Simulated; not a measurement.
Starting structure for the (311) surface of silicon in its 1x1 cell, relaxed from an ideal cut (the real face may reconstruct), outermost plane spacing 0.41 Å in the ideal cut (one of several cuts of this face), from a spin-polarised start.

```yaml
crystal:
  lattice:
    - [3.86787, 0.00000, 0.00000]
    - [-1.93394, 6.41414, 0.00000]
    - [0.00000, 0.00000, 28.00000]
  atoms:
    - { symbol: Si, position: [0.72727, 0.45455, 0.28648] }
    - { symbol: Si, position: [0.90909, 0.81818, 0.30120] }
    - { symbol: Si, position: [0.45455, 0.90909, 0.34538] }
    - { symbol: Si, position: [0.63636, 0.27273, 0.36011] }
    - { symbol: Si, position: [0.18182, 0.36364, 0.40428] }
    - { symbol: Si, position: [0.36364, 0.72727, 0.41901] }
    - { symbol: Si, position: [0.90909, 0.81818, 0.46319] }
    - { symbol: Si, position: [0.09091, 0.18182, 0.47791] }
    - { symbol: Si, position: [0.63636, 0.27273, 0.52209] }
    - { symbol: Si, position: [0.81818, 0.63636, 0.53681] }
    - { symbol: Si, position: [0.36364, 0.72727, 0.58099] }
    - { symbol: Si, position: [0.54545, 0.09091, 0.59572] }
    - { symbol: Si, position: [0.09091, 0.18182, 0.63989] }
    - { symbol: Si, position: [0.27273, 0.54545, 0.65462] }
    - { symbol: Si, position: [0.81818, 0.63636, 0.69880] }
    - { symbol: Si, position: [0.00000, 0.00000, 0.71352] }
```

The numbers are results of PBE (plane waves to 420 eV, PAW), not measurements.

Model: 16-atom slab, 12.0 Å thick at the start, 7x4x1 mesh, Fermi-Dirac 0.025 eV, dipole correction, all atoms relaxed; held to the part of the start's symmetry that mesh and held atoms allow; spin-polarised from one start with parallel moments (other orders not tried), no spin-orbit, no U.

Task: Which atoms move most when this structure relaxes, how far, and what energy is gained?

Result: the energy falls by 1.09 eV. The run ends with a moment of 0.0 μB a cell, a value that depends on the mesh. Moves over a fifth of the largest (Å, atoms counted from 1):

| atom | Δx | Δy | Δz |
|---|---|---|---|
| Si2 | 0.00 | -0.48 | 0.48 |
| Si15 | 0.00 | 0.48 | -0.48 |
| Si1 | 0.01 | -0.15 | -0.22 |
| Si16 | -0.01 | 0.15 | 0.22 |

Path of the relaxation:

```
step  E − E_final (eV)  largest force component (eV/Å)
----  ----------------  ------------------------------
1                1.087                           0.782
2                0.622                           0.736
3                0.231                           0.510
4                0.022                           0.257
5                0.007                           0.110
6                0.000                           0.023
7                0.000                           0.004
```
